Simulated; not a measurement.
# SnS under a change: biaxial strain −1.78 %, plane normal [110], relaxed out of plane

The reference is SnS in the rock salt structure (space group Fm-3m, No. 225; a = 5.8487 Å; a model cell). Axes: x, y, z lie along the cube axes.

It is then changed as follows: compressive biaxial strain of 1.78 % in the plane normal to [110], as in epitaxy on a mismatched substrate; the out-of-plane cell vector and the atoms relax.

Method: PBE/PAW, no SOC. k-mesh 10×10×10 (Γ-centred); smearing 0.05 eV (Fermi–Dirac).

The volume per atom drops by 0.55 Å³ (25.01 Å³ → 24.46 Å³) and the space group changes from Fm-3m (No. 225) to Immm (No. 71). The shortest interatomic distance shrinks by 0.052 Å (2.924 Å → 2.872 Å) and the energy rises by 5.2 meV/atom. The pressure (mean of the normal stresses, compression positive) goes from zero to 1.3 GPa and the band gap goes from zero to 0.12 eV (uncertain: the edges found look like a band crossing or inverted bands; the changed cell). The out-of-plane strain is +1.36 % (rough) and the mean in-plane stress (compression positive) amounts to +1.9 GPa (rough).

Cost of the whole job for the changed cell (relaxation, final SCF and bands): very roughly 60 core-seconds.

Without a gap, meshes like the base's 10×10×10 leave anisotropic stresses uncertain by several tenths of a GPa, and small strain energies with them. Whether these cells are dynamically stable was not tested. The base started in P3_121 and relaxed to Fm-3m at this level. All final runs are without spin polarisation. Gaps under 0.05 eV, about the width of the smearing, are given as zero. A zero or small gap of SnS can be the functional's error rather than a property of the material.
